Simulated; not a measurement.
```yaml
crystal:
  lattice:
    - [0.03974, -4.37677, -4.09651]
    - [-0.03974, 4.37677, -4.09651]
    - [4.99090, -0.04589, 4.09651]
  atoms:
    - { symbol: Ru, position: [0.58973, 0.42503, 0.26476] }
    - { symbol: Ru, position: [0.20752, 0.54735, 0.00487] }
    - { symbol: Co, position: [0.70641, 0.04182, 0.99824], spin: 1.7 }
    - { symbol: Co, position: [0.32958, 0.16417, 0.74375], spin: 1.7 }
    - { symbol: Co, position: [0.46146, 0.80552, 0.51698], spin: 1.7 }
    - { symbol: Co, position: [0.96210, 0.29341, 0.50551], spin: 1.7 }
    - { symbol: Co, position: [0.08089, 0.92586, 0.25675], spin: 1.7 }
    - { symbol: Co, position: [0.83576, 0.67668, 0.76244], spin: 1.7 }
    - { symbol: Co, position: [0.53866, 0.19305, 0.49538], spin: 1.7 }
    - { symbol: Co, position: [0.15119, 0.31939, 0.24498], spin: 1.7 }
    - { symbol: Co, position: [0.67559, 0.84379, 0.24498], spin: 1.7 }
    - { symbol: Co, position: [0.29010, 0.95940, 0.99222], spin: 1.7 }
    - { symbol: Co, position: [0.42320, 0.57810, 0.74076], spin: 1.7 }
    - { symbol: Co, position: [0.91266, 0.06757, 0.74076], spin: 1.7 }
    - { symbol: Co, position: [0.05233, 0.70672, 0.49538], spin: 1.7 }
    - { symbol: Co, position: [0.78282, 0.45213, 0.99222], spin: 1.7 }
```

All values below come from r2SCAN (plane waves to 500 eV, PAW). No spin–orbit coupling. Its k-point mesh 6×6×6, Fermi–Dirac width 0.05 eV.

**Question.** Give the composition and order of this alloy cell, and its volume and bond lengths.

**Answer.** A 16-atom cell of (Ru,Co) started in the hexagonal close-packed structure, site fractions Ru 0.125, Co 0.875, short-range order -0.05 among the nearest mixed sites of the first mixed sublattice (0 is random, a negative value favours unlike neighbours), space group Cm at the end.
The volume per atom comes out as 11.18 Å³ and the Co–Co bonds (within 1.22 times the sum of covalent radii) is 2.500 Å on average, from 2.403 to 2.648 (73). The Co–Ru bonds (within 1.22 times the sum of covalent radii) comes out as 2.549 Å on average, from 2.484 to 2.600 (22) and the Ru–Ru bonds (within 1.22 times the sum of covalent radii) is 2.581 Å on average, from 2.581 to 2.581 (1).
